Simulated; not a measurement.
Cu: energy against volume

Cu (fcc, Fm-3m, 10.888 Å³/atom at rest, cube axes along x, y and z) under an equal strain ε along all three axes. LDA in a plane-wave DFT program (PAW, default set), 420 eV, 32×32×32 Γ-centred mesh, Fermi-Dirac smearing 0.10 eV; ions are relaxed within the symmetry of each cell.

Here V stands for volume and E for E less E0.

| volume (Å³/atom) | E less E0 (meV/atom) | pressure (GPa) |
|---|---|---|
| 10.248 | 24.84 | 13.30 |
| 10.406 | 13.66 | 9.58 |
| 10.565 | 5.91 | 6.14 |
| 10.726 | 1.43 | 2.95 |
| 10.888 | 0.00 | 0.00 |
| 11.053 | 1.46 | -2.72 |
| 11.218 | 5.65 | -5.23 |
| 11.386 | 12.39 | -7.55 |
| 11.555 | 21.55 | -9.67 |
| 11.898 | ? | ? |

Taking the third-order Birch-Murnaghan form, a cubic in V^(-2/3) for E over the 9 complete rows: With u = V^(-2/3) - 0.204, the rows have u = 0.007953, 0.005803, 0.003692, 0.001609, -0.000436, -0.002467, -0.004448, -0.006416, -0.008347. Least squares gives E = 0.060 + 285.71·u + 349463·u² + 814295·u³. Residuals (row less fit): -0.005, 0.015, -0.009, 0.002, -0.002, -0.010, 0.018, -0.007, 0.000; standard error 0.013 (degrees of freedom: 5). Its minimum lies at u = -0.000409, so V0 = (0.203591)^(-3/2) = 10.89. There d²E/du² = 696900 and d³E/du³ = 4886000, so B0 = (4/9) × 10.89^(-7/3) × 696900 × 0.160218 = 189 GPa (the last factor turns the table's units into GPa).

What does the fit predict for E at V = 11.898, and how far is the calculated value from it?

u = -0.012125, so E = 0.060 + 285.71 × (-0.012125) + 349463 × (-0.012125)² + 814295 × (-0.012125)³ = 46.521 meV/atom. The calculation gives 46.51 meV/atom, 0.011 meV/atom below the prediction (0.0 % of the range of E in the table). The row lies outside the fitted rows, so this is an extrapolation. From the scatter of the fitted rows alone, a prediction at this place has a standard error of 0.052 meV/atom, so the miss is 0.2 times that.

In a metal these values are sensitive to mesh and smearing; energies are taken to zero smearing, stresses follow the free energy. Other structures, which can take over under pressure, weren't tried. Rows are the converged runs of the series near zero and its far end; series whose fitted rows scatter by over a few per cent of the range, as at a crossing or softening among them, aren't shown in this form.
